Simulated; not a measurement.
**MgSe (F-43m): band-edge transport data**

Input:

```xyz
2
Lattice="0.0000 2.9686 2.9686 2.9686 0.0000 2.9686 2.9686 2.9686 0.0000" Properties=species:S:1:pos:R:3 pbc="T T T"
Mg     0.0000     0.0000     0.0000
Se     1.4843     1.4843     1.4843
```

Computed with PBEsol, rigid bands (plane waves, PAW, scalar-relativistic). Cell: cell and atoms relaxed with PBEsol.

| Property | Value |
|---|---|
| band gap | 2.52 eV |
| electron conductivity mass (300 K, dilute) | 0.194 mₑ |
| effective density of states N_c (300 K) | 2.1e18 cm⁻³ |
| density-of-states mass, electrons | 0.192 mₑ |
| Seebeck coefficient, n-type 1e19 cm⁻³, 300 K | -111 μV/K |

Rigid bands; masses and Seebeck coefficients take one relaxation time τ for all states and one kind of carrier; polarons and phonon drag are left out. Spin-orbit coupling is left out.

MgSe (F-43m) is not the form stable at room temperature and pressure; it is a metastable, high-pressure, high- or low-temperature or hypothetical form.
